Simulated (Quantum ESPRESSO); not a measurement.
Input and output of a self-consistent single point for Ti₃Si (Fm-3m, 4 atoms in the cell) (Quantum ESPRESSO).

Computed with PBEsol, GBRV 1.5 ultrasoft (PBESOL) pseudopotentials (plane waves; Quantum ESPRESSO 7.5).

The change in words: lattice scaled by 0.98. Reference geometry:
```
CELL_PARAMETERS angstrom
      0.00000     3.21353     3.21353
      3.21353     0.00000     3.21353
      3.21353     3.21353     0.00000
ATOMIC_POSITIONS crystal
  Ti 0.75000 0.75000 0.75000
  Ti 0.25000 0.25000 0.25000
  Ti 0.00000 0.00000 0.00000
  Si 0.50000 0.50000 0.50000
```
Moments meant for the start (each program seeds them in its own way; μB, in the order of the atoms Ti Ti Ti Si): 0.0 0.0 1.0 0.0.

Reference input (self-consistent single point, DFT, PBEsol, plane waves, GBRV 1.5 ultrasoft (PBESOL) pseudopotentials): ecutwfc = 50 Ry; ecutrho = 400 Ry; occupations = smearing; smearing = fd; degauss = 0.0036749 Ry; nspin = 2; K_POINTS = automatic 7 7 7 0 0 0; conv_thr = 1e-10 Ry; mixing_beta = 0.5. This run's input differs from it in these lines:

```diff
@@ -28,6 +28,6 @@
 ATOMIC_POSITIONS {angstrom}
-Ti1   4.8202965000    4.8202965000    4.8202965000
-Ti1   1.6067655000    1.6067655000    1.6067655000
+Ti1   4.7238900000    4.7238900000    4.7238900000
+Ti1   1.5746300000    1.5746300000    1.5746300000
 Ti2   0.0000000000    0.0000000000    0.0000000000
-Si    3.2135310000    3.2135310000    3.2135310000
+Si    3.1492600000    3.1492600000    3.1492600000
 K_POINTS {automatic}
@@ -35,5 +35,5 @@
 CELL_PARAMETERS {angstrom}
-   0.0000000000     3.2135310000     3.2135310000
-   3.2135310000     0.0000000000     3.2135310000
-   3.2135310000     3.2135310000     0.0000000000
+   0.0000000000     3.1492600000     3.1492600000
+   3.1492600000     0.0000000000     3.1492600000
+   3.1492600000     3.1492600000     0.0000000000
```

Output (repeated stretches shortened):

```
     Self-consistent Calculation

     iteration #  1     ecut=    50.00 Ry     beta= 0.50

     negative rho (up, down):  2.032E-03 2.155E-03

     total energy              =    -366.62187326 Ry
     estimated scf accuracy    <       1.51521564 Ry

     total magnetization       =     0.69 Bohr mag/cell
     absolute magnetization    =     0.78 Bohr mag/cell

     iteration #  2     ecut=    50.00 Ry     beta= 0.50

     negative rho (up, down):  1.373E-03 1.505E-03

     total energy              =    -367.03309959 Ry
     estimated scf accuracy    <       0.30778551 Ry

     total magnetization       =     0.86 Bohr mag/cell
   [... lines left out ...]

     total energy              =    -367.10335870 Ry
     estimated scf accuracy    <          1.7E-09 Ry

     total magnetization       =     1.41 Bohr mag/cell
     absolute magnetization    =     1.47 Bohr mag/cell

     iteration # 20     ecut=    50.00 Ry     beta= 0.50

     negative rho (up, down):  6.375E-04 1.215E-03

     Magnetic moment per site  (integrated on atomic sphere of radius R)
     atom   1 (R=0.253)  charge= 10.3121  magn=  0.1849
     atom   2 (R=0.253)  charge= 10.3121  magn=  0.1849
     atom   3 (R=0.253)  charge= 10.3929  magn=  0.7216
     atom   4 (R=0.253)  charge=  2.5844  magn= -0.0221
     End of self-consistent calculation

     the Fermi energy is    13.5380 ev

!    total energy              =    -367.10335870 Ry
     estimated scf accuracy    <          1.0E-11 Ry
     smearing contrib. (-TS)   =      -0.00260349 Ry
     internal energy E=F+TS    =    -367.10075521 Ry

     total magnetization       =     1.41 Bohr mag/cell
     absolute magnetization    =     1.47 Bohr mag/cell

     convergence has been achieved in  20 iterations

     negative rho (up, down):  6.375E-04 1.215E-03

     Forces acting on atoms (cartesian axes, Ry/au):

     atom    1 type  1   force =     0.00000000   -0.00000000   -0.00000000
   [... zero for the other atoms too ...]

     Total force =     0.000000     Total SCF correction =     0.000000

     negative rho (up, down):  6.375E-04 1.215E-03
          total   stress  (Ry/bohr**3)                   (kbar)     P=      -52.40
  -0.00035623  -0.00000000  -0.00000000          -52.40       -0.00       -0.00
  -0.00000000  -0.00035623  -0.00000000           -0.00      -52.40       -0.00
  -0.00000000  -0.00000000  -0.00035623           -0.00       -0.00      -52.40

   JOB DONE.
```

The run converged in 20 iterations. Against the reference run the free energy falls by 52.4 meV/atom, the pressure goes from -11.64 to -5.24 GPa and the size of the net moment hardly changes (0.38 to 0.35 μB/atom).

This cubic cell is a hypothetical one (the known Ti₃Si is tetragonal). It comes from a database of computed structures, without a prior relaxation at this level. Its lattice was rescaled by a random factor within 2.5 % of one. For this run, on top of that: lattice scaled by 0.98. Only the third Ti was given a starting moment; the other two Ti took up smaller moments parallel to it. Antiparallel orders of the Ti moments are possible too, but were not tried. With a pressure of about -5 GPa the cell is away from its equilibrium volume at this level.

Cost on one core of a shared machine: roughly 2 min.
